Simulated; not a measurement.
Consider a periodic stack without vacuum, bcc Nb (1 1 0) on rutile SnO2 (1 0 0) (film strained to the substrate, started from cuts of the bulks and a machine-learned relaxation; slabs Sn5O12 and Nb8, which can lie off the formulas): substrate slab Sn5O12, film Nb8, surface cells [[0, -1], [1, -1]] and [[-2, -1], [-2, -2]], film strained by -2.2 and +3.1 %, outermost planes O/O and Nb/Nb as cut, which need not be the usual terminations and can put a slab off its formula. Its start:

```
CELL_PARAMETERS angstrom
      3.23842     0.00000     0.01065
      3.23842     4.82742    -0.14614
      1.42888     0.83021    22.92638
ATOMIC_POSITIONS crystal
  Sn 0.01249 0.90086 0.20321
  Sn 0.05483 0.40439 0.09800
  O  0.75822 0.22153 0.05085
  O  0.82531 0.66549 0.02287
  O  0.33873 0.09398 0.16033
  O  0.32027 0.62376 0.13191
  Sn 0.91952 0.89374 0.41553
  Sn 0.96689 0.39772 0.30936
  O  0.68393 0.19957 0.26895
  O  0.70101 0.69512 0.24102
  O  0.23192 0.09961 0.37764
  O  0.25031 0.59523 0.34980
  Sn 0.87184 0.38993 0.52070
  O  0.60775 0.17112 0.48670
  O  0.59236 0.70076 0.45847
  O  0.09781 0.12846 0.59573
  O  0.16567 0.57242 0.56794
  Nb 0.35286 0.33293 0.64900
  Nb 0.35538 0.82795 0.66130
  Nb 0.73326 0.88929 0.75867
  Nb 0.74202 0.38242 0.75530
  Nb 0.16012 0.40807 0.86387
  Nb 0.16975 0.90063 0.86003
  Nb 0.55483 0.96669 0.95709
  Nb 0.55511 0.46031 0.96978
```

The start was prepared with a machine-learned potential, and the result is one local minimum, with the in-plane cell held and forces under 0.04 eV/Å; the film can end far from its bulk form.

Level of theory: PBE (plane waves to 420 eV, PAW). No spin–orbit coupling; the runs are not spin-polarised. Its k-point mesh 12×7×1, Fermi–Dirac width 0.05 eV.

Question: Predict the relaxed interface.

Answer: 
| Item | Result |
|---|---|
| interface area | 15.6 Å² |
| period | 25.87 Å |
| heights between the nearest atoms of the two slabs at the two interfaces | 1.08 and 1.08 Å |
| Nb–O contacts across the interfaces within 1.22 times the sum of covalent radii | 12, mean 2.06 Å |

The outermost O planes leave the SnO2 slab and bond to the Nb film, and a gap opens between them and the outermost Sn, which lengthens the period. Across such a gap the forces are weak and PBE lacks dispersion, and a compression of 0.26 GPa along the stack was left when the relaxation stopped, so the period is only a rough value and could still grow. The heights and contacts still count these O atoms with the oxide slab, so they don't show that the remaining oxide is bonded to the film.
